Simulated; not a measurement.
Starting geometry of a relaxation of a model of amorphous Si$_{24}$O$_{50}$Sn, as a machine-learned potential (CHGNet) left it. It is a model cell: composition and starting density were chosen by hand, and all elements were melted together.

```
SnO50Si24
1.0
   10.41355     0.00000     0.00000
    0.00000    10.41355     0.00000
    0.00000     0.00000    10.41355
Si O Sn
24 50 1
Direct
  0.10843   0.44208   0.60557
  0.00597   0.87163   0.01225
  0.19521   0.19057   0.27066
  0.82344   0.46440   0.62939
  0.41968   0.37467   0.32954
  0.13549   0.40143   0.88825
  0.45111   0.87277   0.88441
  0.63345   0.69316   0.26358
  0.99300   0.07409   0.47679
  0.83255   0.71461   0.81725
  0.93890   0.16180   0.94385
  0.81280   0.31471   0.15503
  0.26240   0.99251   0.05261
  0.89978   0.83433   0.30425
  0.79465   0.18535   0.67754
  0.52943   0.36179   0.04901
  0.35143   0.21285   0.88109
  0.37604   0.66820   0.41016
  0.11478   0.63465   0.37642
  0.66086   0.93288   0.71478
  0.69124   0.42302   0.37652
  0.40783   0.86757   0.60900
  0.06764   0.43692   0.14741
  0.58190   0.64285   0.97425
  0.24373   0.71695   0.33941
  0.75043   0.33687   0.68882
  0.95885   0.41115   0.57431
  0.92012   0.96302   0.39245
  0.50632   0.72625   0.34753
  0.36693   0.72498   0.55633
  0.19695   0.31626   0.57929
  0.73581   0.49997   0.50483
  0.72344   0.66053   0.91321
  0.56518   0.86330   0.61301
  0.67526   0.33077   0.08860
  0.09472   0.03046   0.59068
  0.91266   0.43134   0.12564
  0.13919   0.56851   0.51697
  0.95483   0.76288   0.90812
  0.88776   0.16165   0.55299
  0.67147   0.54107   0.27536
  0.87402   0.18775   0.08562
  0.31757   0.25481   0.35077
  0.85208   0.59156   0.71821
  0.74989   0.78805   0.30692
  0.68378   0.07689   0.65834
  0.13371   0.29573   0.17277
  0.16191   0.87223   0.03502
  0.55746   0.34165   0.39759
  0.47250   0.71859   0.89393
  0.84532   0.15542   0.82130
  0.25359   0.10813   0.94645
  0.93787   0.85452   0.15286
  0.12394   0.49507   0.01354
  0.58830   0.94415   0.85459
  0.38182   0.17057   0.73386
  0.24530   0.06270   0.19345
  0.40205   0.92782   0.02298
  0.78771   0.84097   0.73377
  0.98758   0.72364   0.37154
  0.53452   0.49481   0.96887
  0.11163   0.48289   0.75774
  0.37538   0.51036   0.39432
  0.98687   0.01493   0.95441
  0.59239   0.70926   0.11494
  0.08383   0.15393   0.37414
  0.35539   0.88874   0.75852
  0.03976   0.27714   0.90723
  0.35938   0.98939   0.52043
  0.09935   0.52232   0.27062
  0.79152   0.31824   0.31209
  0.43731   0.38566   0.17421
  0.28187   0.35191   0.88181
  0.48145   0.23817   0.96537
  0.25656   0.13312   0.59638
```

Computed with PBE, scalar-relativistic without spin-orbit coupling (plane waves to 420 eV, PAW). Sampling: the zone centre alone; Fermi-Dirac width 0.02 eV; no spin polarisation. The cell is held.

Bonds are counted up to Si-Si 2.60 Å, Si-O 1.90 Å, Si-Sn 2.75 Å, O-O 1.58 Å, O-Sn 2.46 Å, Sn-Sn 3.06 Å. Two cations that share two anions don't count as bonded, nor two that share one unless they lie closer than Si-Si 2.38 Å, Si-Sn 2.68 Å, Sn-Sn 2.97 Å.

What does the relaxation do?

The energy falls by 1 meV/atom in 8 steps, and the largest force component goes from 0.35 to 0.026 eV/Å. Self-consistency was reached. Stress components of up to 2.3 GPa stay. Mean coordination at one set of cut-offs (metal atoms count anions alone where O, N, F or Cl are present): Si 4.00 to 4.00, O 2.00 to 2.00, Sn 4.00 to 4.00.

Which 12 atoms move most, and how (Å, apart from the cell's own change and a common shift)?


```json
[
 {"atom": "O26", "dx": "0.13", "dy": "0.00", "dz": "0.07"},
 {"atom": "O35", "dx": "-0.06", "dy": "-0.08", "dz": "0.10"},
 {"atom": "O51", "dx": "-0.06", "dy": "-0.09", "dz": "0.07"},
 {"atom": "O65", "dx": "0.12", "dy": "0.01", "dz": "-0.02"},
 {"atom": "O27", "dx": "0.02", "dy": "0.04", "dz": "-0.11"},
 {"atom": "O33", "dx": "-0.03", "dy": "0.01", "dz": "-0.11"},
 {"atom": "O32", "dx": "-0.07", "dy": "-0.06", "dz": "0.05"},
 {"atom": "O40", "dx": "0.06", "dy": "-0.02", "dz": "0.07"},
 {"atom": "O36", "dx": "0.07", "dy": "-0.01", "dz": "-0.05"},
 {"atom": "O64", "dx": "0.04", "dy": "0.02", "dz": "0.07"},
 {"atom": "O68", "dx": "-0.08", "dy": "0.01", "dz": "-0.03"},
 {"atom": "O54", "dx": "-0.08", "dy": "0.01", "dz": "-0.02"}
]
```
